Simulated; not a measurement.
Input:

```yaml
crystal:
  lattice:
    - [0.00000, 3.09733, 3.09733]
    - [3.09733, 0.00000, 3.09733]
    - [3.09733, 3.09733, 0.00000]
  atoms:
    - { symbol: Mg, position: [0.75000, 0.75000, 0.75000] }
    - { symbol: Mg, position: [0.25000, 0.25000, 0.25000] }
    - { symbol: Ge, position: [0.00000, 0.00000, 0.00000] }
```

Computed with PBEsol with spin-orbit coupling, rigid bands (plane waves, PAW). Condition of this run: hydrostatic pressure 5 GPa (the target of the relaxation). Geometry: cell and atoms relaxed with PBEsol, then loaded as said.

Question: Is this a good metal at this level?

Answer: No gap shows at this level, but r2SCAN opens one on the same cell, so the missing gap may be the functional's error (that test had no spin-orbit coupling). N(E_F) = 0.080 states/eV a cell at 300 K and the Drude plasma energy along the best axis is 0.47 eV, against 9 to 13 eV for Cu, Ag and Al at such levels.
